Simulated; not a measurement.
**A computed series for KNbO3: carrier doping**

Base system: KNbO3 (space group P4mm, No. 99; a = 3.975 Å, c = 4.108 Å).

Carriers are added at fixed cell with a uniform background; the Fermi–Dirac width is that of 300 K.

Level of theory: plane-wave PAW DFT at the r2SCAN level (unnamed code 500 eV), no spin-orbit coupling.

Notes on the quantities. Fermi level from band edge: Fermi level relative to the doped band's edge (positive inside the band; to 0.05 eV).

| case | Fermi level from band edge | gap between the host's bands |
|---|---|---|
| undoped | – | 2.00 eV |
| electrons 2.0×10^21 cm⁻³ | +0.60 eV | 2.10 eV |
| electrons 3.0×10^21 cm⁻³ | +0.60 eV | 2.15 eV |
| electrons 7.0×10^21 cm⁻³ | +0.75 eV | 2.29 eV |
| electrons 1.0×10^22 cm⁻³ | +0.90 eV | 2.45 eV |
| holes 2.0×10^21 cm⁻³ | +0.15 eV | 2.13 eV |
| holes 3.0×10^21 cm⁻³ | +0.20 eV | 2.17 eV |
| holes 7.0×10^21 cm⁻³ | +0.25 eV | 2.30 eV |
| holes 1.0×10^22 cm⁻³ | +0.30 eV | 2.38 eV |

Carriers are added with a uniform compensating background; total energy and stress of such cells depend on the potential's zero and are not compared; many-body gap narrowing is missing at this level. No phonon test of stability was made. This is not the structure that KNbO3 has at room temperature and ambient pressure.
